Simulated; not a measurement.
**PbF2: thickness series**

Start from PbF$_{2}$ in the fluorite structure (space group Fm-3m, No. 225; a = 6.001 Å). Axes: x, y, z lie along the cube axes.

Free-standing slabs (3 atom(s) a layer) normal to [111] with 15 Å of vacuum; in-plane cell held at bulk.

Calculations: PBE (PAW; 420 eV plane waves; spin-orbit coupling left out), earlier PAW set.

| variant | change of the spacing d12 from its bulk value of 0.866 Å | band gap | gap character |
|---|---|---|---|
| base | – | 4.43 eV | – |
| 1 layer | -5.9 % | 3.58 eV | indirect, K → Γ |
| 2 layers | -23.0 % | 4.52 eV | indirect, K → Γ |
| 3 layers | -18.5 % | 4.25 eV | indirect, K → M |
| 4 layers | ___ | ___ | indirect, K → M |
| 5 layers | -19.2 % | 4.23 eV | indirect, K → M |
| 6 layers | -19.6 % | 4.22 eV | indirect, K → M |

**Question.** Fill in the withheld entries from the trend.

**Answer.** 
- 4 layers, change of the spacing d12 from its bulk value of 0.866 Å: -20.0 %
- 4 layers, band gap: 4.28 eV

Spin-orbit coupling, missing from the scalar runs, can matter with Pb. Stability against distortions was not tested. Labels are those of the standard path for the cell's own space group.
